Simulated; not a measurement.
# Point defects in PbTiO3

Start from a 20-atom supercell of PbTiO3 (space group P4mm, No. 99) at its relaxed geometry.

```xyz
20
Lattice="3.8390 -3.8390 -4.7815 -3.8390 3.8390 -4.7815 3.8390 3.8390 4.7815" Properties=species:S:1:pos:R:3 pbc="T T T"
Ti     1.9195     1.9195    -2.4812
Ti     1.9195     1.9195     2.3002
Ti    -1.9195     1.9195    -2.4812
Ti     1.9195    -1.9195    -2.4812
Pb     0.0000     0.0000    -4.5899
Pb     0.0000     0.0000    -9.3713
Pb     3.8390     0.0000    -4.5899
Pb     0.0000     3.8390    -4.5899
O      1.9195     1.9195    -0.7413
O      1.9195     1.9195    -5.5227
O      1.9195    -1.9195    -5.5227
O     -1.9195     1.9195    -5.5227
O      1.9195     0.0000    -3.0126
O     -1.9195     3.8390    -3.0126
O      1.9195     3.8390     1.7689
O      1.9195     3.8390    -3.0126
O      0.0000     1.9195    -3.0126
O      3.8390    -1.9195    -3.0126
O      3.8390     1.9195    -3.0126
O      3.8390     1.9195     1.7689
```

One neutral defect a cell, atoms relaxed at fixed cell.

All numbers come from PBE (PAW, no SOC).

| case | gap of the supercell | total moment of the cell | largest displacement of a host atom from its site in the perfect cell | pressure |
|---|---|---|---|---|
| perfect supercell | 1.97 eV | – | – | 0.0 GPa |
| Pb on a Ti site (antisite), symmetric start | 1.19 eV | 0.0 μB | 0.37 Å | 4.6 GPa |
| Li interstitial (started 1.92 Å from the nearest host atom) | zero | 0.2 μB | 0.55 Å | 2.4 GPa |
| Ti on a Pb site (antisite), symmetric start | zero | 1.3 μB | 0.08 Å | -0.2 GPa |

The magnetic state is the one reached from the starting moments; the real material's order can differ, and small cells can't hold many antiferromagnetic ones. In so small a cell the defect repeats every few ångströms: this is an ordered compound, not a dilute defect. A case with no gap was solved on a k-mesh chosen for an insulator, which is coarse for it. Defects with a symmetric start kept the site's symmetry and may sit on a saddle; the others started slightly shaken. With Pb present, leaving out spin-orbit coupling can change the band edges. Starting moments died away, wholly or in part, for Pb on a Ti site (antisite); another magnetic solution may exist. No Hubbard U is applied, and correlation can decide whether such a compound is a metal. Spin-polarised in the final run: Pb on a Ti site (antisite), Li interstitial (started 1.92 Å from the nearest host atom) and Ti on a Pb site (antisite); the other runs are not.
